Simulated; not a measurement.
Where the default PAW files enter, the runs use the earlier of the program's two default sets.

Here is the system:

```xyz
4
Lattice="3.1889 0.0000 0.0000 0.0000 5.1924 0.0000 1.5945 0.0000 2.7617" Properties=species:S:1:pos:R:3 pbc="T T T"
Ga     3.1889     2.6010     1.8411
Ga     1.5945     0.0048     0.9206
N      3.1889     0.6443     1.8411
N      1.5945     3.2404     0.9206
```

Space group of this cell: P6_3mc, wurtzite. The cell is taken as given; by r2SCAN its mean pressure is -1.0 GPa.

Computed with r2SCAN (plane waves, PAW).

The current runs along the normal of the first two printed vectors; no spin-orbit coupling. Scaled by the factor s: the length along the current (ions clamped). Meshes 12×6×12 and 10×6 across the current in all rows.

| s | mean pressure (GPa) | slowest mid-gap decay constant κ (1/Å) |
|---|---|---|
| 0.97 | 5.4 | 0.175 |
| 1.00 | -1.0 | 0.164 |
| 1.03 | -6.2 | ? |

Take the slope of the slowest mid-gap decay constant κ against ln s from the two given rows, extrapolate to s = 1.03, and say what the run there gives.

Slope = (0.175 − 0.164) / ln 0.97 = -0.361 1/Å. The line gives 0.164 + (-0.361) × ln 1.03 = 0.153 1/Å. The run gives 0.152 1/Å, which agrees with the line within the rounding of the table.
